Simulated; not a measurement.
Take Si in the diamond structure (space group Fd-3m, No. 227) as the base.

```
CELL_PARAMETERS angstrom
      0.00000     2.71688     2.71688
      2.71688     0.00000     2.71688
      2.71688     2.71688     0.00000
ATOMIC_POSITIONS crystal
  Si 0.00000 0.00000 0.00000
  Si 0.25000 0.25000 0.25000
```

Cartesian axes are those of the cell as printed.

Calculations: PBEsol, spin-orbit coupling left out.

Base values:

| Quantity | Value |
|---|---|
| Valley order | a point along ⟨100⟩, about 1.0 Å⁻¹ from Γ 0.47 eV; L along ⟨111⟩ 1.46 eV |
| Shortest interatomic distance | 2.353 Å |
| Valence-band top at Γ | 0.00, 0.00, 0.00 eV |
| Smallest direct gap | 2.52 eV |

Modification: the cell is stretched by 3.00 % along z with no lateral relaxation; the atoms relax in the strained cell.

Task: What happens to the valley order, shortest interatomic distance, valence-band top at Γ and smallest direct gap?

Result: The valley order (the lowest conduction-band minima on the path, energy above the VBM, named in the base's zone) goes from a point along ⟨100⟩, about 1.0 Å⁻¹ from Γ 0.47 eV; L along ⟨111⟩ 1.46 eV to a point along [100], about 1.0 Å⁻¹ from Γ 0.36 eV; a point along [001], about 1.0 Å⁻¹ from Γ 0.62 eV; L along [1-11] 1.25 eV; the shortest interatomic distance increases by 0.024 Å to 2.377 Å; the valence-band top at Γ (three highest levels, from the VBM) goes from 0.00, 0.00, 0.00 eV to 0.00, 0.00, -0.21 eV; the smallest direct gap drops by 0.16 eV, from 2.52 eV to 2.36 eV.

No phonon test of stability was made.
